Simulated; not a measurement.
We look at the formation energy of Mg2Sn (Fm-3m) from the elements. Reaction: 2 Mg (hcp) + Sn (white tin) → Mg2Sn (Fm-3m). The sign is products less reactants. The value is per atom of the solid.

Mg (hcp, P6₃/mmc), 2 atoms in the cell, k-point mesh 24×24×12 on the run's own vectors. Conventional cell: a = 3.1952 Å, b = 3.1952 Å, c = 5.1966 Å, α = 90.00°, β = 90.00°, γ = 120.00°.

Sn (white tin, I4₁/amd), 2 atoms in the cell, k-point mesh 22×22×22 on the run's own vectors. Conventional cell: a = 5.9457 Å, b = 5.9457 Å, c = 3.2170 Å, α = 90.00°, β = 90.00°, γ = 90.00°.

Mg2Sn (Fm-3m), 3 atoms in the cell, k-point mesh 12×12×12 on the run's own vectors.
```yaml
crystal:
  lattice:
    - [0.00000, 3.40885, 3.40885]
    - [3.40885, 0.00000, 3.40885]
    - [3.40885, 3.40885, 0.00000]
  atoms:
    - { symbol: Mg, position: [0.25000, 0.25000, 0.25000] }
    - { symbol: Mg, position: [0.75000, 0.75000, 0.75000] }
    - { symbol: Sn, position: [0.00000, 0.00000, 0.00000] }
```

All numbers come from an electronic-structure code, plane waves with PAW, the program's default PAW set, cutoff 420 eV. The structures are at rest with PBE; other levels are single points on them. HSE06 runs on coarser k-point meshes, mended by the PBE difference between the two meshes. Some cells are metallic or hold partly filled levels, where a hybrid on a coarse mesh is less sure. Neutral cells; Fermi-Dirac smearing of at most 0.10 eV in the solids, energies taken to zero width. The lattices are those relaxed with PBE, so at other levels the solids can be strained. A dispersion term (D3(BJ), or D4 for r2SCAN) was computed beside these levels and is taken off wherever the name lacks it. No zero-point or thermal terms. Spin-orbit coupling is left out.

Q: What value does HSE06 give?

A: -0.29 eV/atom, for 2 Mg (hcp) + Sn (white tin) → Mg2Sn (Fm-3m).
